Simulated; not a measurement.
## KNbO3 under a change: strain tensor (xx, yy, zz, yz, xz, xy) = (+1.05, +0.67, +1.01, +0.12, +0.28, −0.67) %

The parent structure is KNbO$_{3}$ in the cubic perovskite structure (space group Pm-3m, No. 221; a = 3.987 Å). Axes: x, y, z lie along the cube axes.

It is then changed as follows: strain tensor (xx, yy, zz, yz, xz, xy) = (+1.05, +0.67, +1.01, +0.12, +0.28, −0.67) %, atoms relaxed at fixed cell.

All numbers come from Kohn–Sham DFT with the PBEsol functional, run with PAW and 420 eV plane waves, no SOC, earlier PAW set. Γ-centred 8×8×8 mesh, Fermi–Dirac width 0.05 eV.

| quantity | base | changed | shift |
|---|---|---|---|
| volume per atom | 12.67 Å³ | 13.02 Å³ | +0.35 Å³ |
| space group | Pm-3m (No. 221) | P-1 (No. 2) | – |
| shortest interatomic distance | 1.993 Å | 2.007 Å | +0.0134 Å |
| energy relative to the base (free energy F) | 0 meV/atom | +6.3 meV/atom | +6.3 meV/atom |
| band gap | 1.53 eV | 1.46 eV | -0.077 eV |
| gap character | – | indirect, R₂ → Γ | – |
| smallest direct gap | 2.18 eV | 2.09 eV | -0.09 eV |
| stress (xx, yy, zz, yz, xz, xy; compression positive) | – | (-5.28, -4.13, -5.16, -0.21, -0.51, 1.21) GPa | – |

Final structure:

```xyz
5
Lattice="4.0286 -0.0265 0.0112 -0.0265 4.0134 0.0046 0.0112 0.0046 4.0270" Properties=species:S:1:pos:R:3 pbc="T T T"
K      0.0000     0.0000     0.0000
Nb     2.0066     1.9957     2.0214
O     -0.0077     2.0090     2.0158
O      2.0010     1.9934     0.0079
O      2.0199    -0.0110     2.0191
```

Cost of the whole job for the changed cell (relaxation, final SCF and bands): roughly 100 core-seconds.

Stability against distortions was not tested. Many cubic perovskites are stable only at high temperature; tilts and polar distortions were not tested. This is not the structure that KNbO3 has at room temperature and ambient pressure. k-point labels follow each cell's own Brillouin zone.
